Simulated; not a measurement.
Step by step: formation energy of AlNi (CsCl type, Pm-3m) from the elements

This concerns the formation energy of AlNi (CsCl type, Pm-3m) from the elements. Reaction: Al (fcc) + Ni (fcc) → AlNi (CsCl type). A negative value means that the right-hand side lies lower. The value is per atom of the solid.

AlNi (CsCl type, Pm-3m), 2 atoms in the cell; spin state with PBE: no moments. Conventional cell: a = b = c = 2.8933 Å, α = β = γ = 90.00°.

Ni (fcc, Fm-3m), 1 atom in the cell; spin state with PBE: net moment 0.6 μB a cell.

Setting: static, neutral cells (PAW) whose structures rest at the PBE level. The program runs with its default PAW set. Other levels take these structures. The lattices are those relaxed with PBE, so at other levels the solids can be strained, which adds to the spread. A dispersion term (D3(BJ), or D4 for r2SCAN) was computed beside these levels and is taken off wherever the name lacks it. Spin states are those reached from the starting moments, not proven ground states.

Total energies of the cells in eV, at zero smearing width. They compare only within one column; the weights balance every element.

```
cell              atoms  weight          PBE   PBE+D3(BJ)
----------------  -----  ------  -----------  -----------
AlNi (CsCl type)      2      +1  -6378.53057  -6379.40534
Al (fcc)              1      −1   -537.50370   -537.84002
Ni (fcc)              1      −1  -5839.72159  -5840.18318
```

PBE: (-6378.53057) − (-537.50370) − (-5839.72159) = -1.305 eV; dividing by 2 atoms gives -0.65 eV/atom.

PBE+D3(BJ): (-6379.40534) − (-537.84002) − (-5840.18318) = -1.382 eV; dividing by 2 atoms gives -0.69 eV/atom.

What follows from the PBE value: A formula unit of AlNi has 2 atoms, so it forms with -0.6526 × 2 = -1.305 eV, or -125.9 kJ/mol at 96.485 kJ/mol per eV.
